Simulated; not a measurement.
Take KCl in the rock salt structure (space group Fm-3m, No. 225; a = 6.3814 Å) as the base. Axes: x, y, z lie along the cube axes.

Computed with PBE/PAW, no spin-orbit coupling.

Before the change:

The valence-band top at Γ is 0.00, 0.00, 0.00 eV.

It is then changed as follows: the cell is stretched by 1.50 % along z with no lateral relaxation, atoms relaxed at fixed cell.

Estimate the effect on the energy relative to the base, stress and valence-band top at Γ.

The energy goes up by 0.8 meV/atom; the stress (xx, yy, zz, yz, xz, xy; compression positive) is (-0.09, -0.09, -0.48, 0.00, 0.00, 0.00) GPa; the valence-band top at Γ (three highest levels, from the VBM) goes from 0.00, 0.00, 0.00 eV to 0.00, 0.00, -0.01 eV.

The levels and masses belong to the bands next to the band gap. The cells carry an imposed strain or load. Whether these cells are dynamically stable was not tested.
